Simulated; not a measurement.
Na2S, response to strain

The parent structure is Na2S in the anti-fluorite structure (space group Fm-3m, No. 225).

```yaml
crystal:
  lattice:
    - [0.00000, 3.25070, 3.25070]
    - [3.25070, 0.00000, 3.25070]
    - [3.25070, 3.25070, 0.00000]
  atoms:
    - { symbol: Na, position: [0.25000, 0.25000, 0.25000] }
    - { symbol: Na, position: [0.75000, 0.75000, 0.75000] }
    - { symbol: S, position: [0.00000, 0.00000, 0.00000] }
```

Cartesian axes are those of the cell as printed.

Strains are applied to the cell and any free atomic positions relax; under biaxial strain the out-of-plane vector relaxes too.

All numbers come from PBEsol, scalar-relativistic without spin-orbit coupling.

Notes on the quantities. pressure: mean of the normal stresses, compression positive; energy relative to the base: free energy F.

```json
[
 {"case": "base", "pressure": "0.01 GPa", "ratio −ε⊥/ε∥": "–", "energy relative to the base": "0 meV/atom"},
 {"case": "biaxial strain −2.50 %, plane normal [111], relaxed out of plane", "pressure": "?", "ratio −ε⊥/ε∥": "0.69", "energy relative to the base": "+5.6 meV/atom"},
 {"case": "biaxial strain −1.25 %, plane normal [111], relaxed out of plane", "pressure": "0.52 GPa", "ratio −ε⊥/ε∥": "0.67", "energy relative to the base": "+1.4 meV/atom"},
 {"case": "biaxial strain −0.42 %, plane normal [111], relaxed out of plane", "pressure": "0.17 GPa", "ratio −ε⊥/ε∥": "–", "energy relative to the base": "+0.2 meV/atom"},
 {"case": "biaxial strain +0.42 %, plane normal [111], relaxed out of plane", "pressure": "-0.16 GPa", "ratio −ε⊥/ε∥": "–", "energy relative to the base": "+0.1 meV/atom"},
 {"case": "biaxial strain +0.83 %, plane normal [111], relaxed out of plane", "pressure": "-0.32 GPa", "ratio −ε⊥/ε∥": "0.64", "energy relative to the base": "?"},
 {"case": "biaxial strain +1.25 %, plane normal [111], relaxed out of plane", "pressure": "-0.47 GPa", "ratio −ε⊥/ε∥": "0.63", "energy relative to the base": "+1.3 meV/atom"},
 {"case": "biaxial strain +1.67 %, plane normal [111], relaxed out of plane", "pressure": "-0.61 GPa", "ratio −ε⊥/ε∥": "0.65", "energy relative to the base": "+2.2 meV/atom"},
 {"case": "biaxial strain +2.08 %, plane normal [111], relaxed out of plane", "pressure": "-0.75 GPa", "ratio −ε⊥/ε∥": "0.64", "energy relative to the base": "+3.5 meV/atom"},
 {"case": "biaxial strain +2.50 %, plane normal [111], relaxed out of plane", "pressure": "-0.89 GPa", "ratio −ε⊥/ε∥": "0.64", "energy relative to the base": "+5.0 meV/atom"}
]
```

Task: Complete the table.

Result: 
- biaxial strain −2.50 %, plane normal [111], relaxed out of plane, pressure: 1.09 GPa
- biaxial strain +0.83 %, plane normal [111], relaxed out of plane, energy relative to the base: +0.6 meV/atom

No phonon test of stability was made.
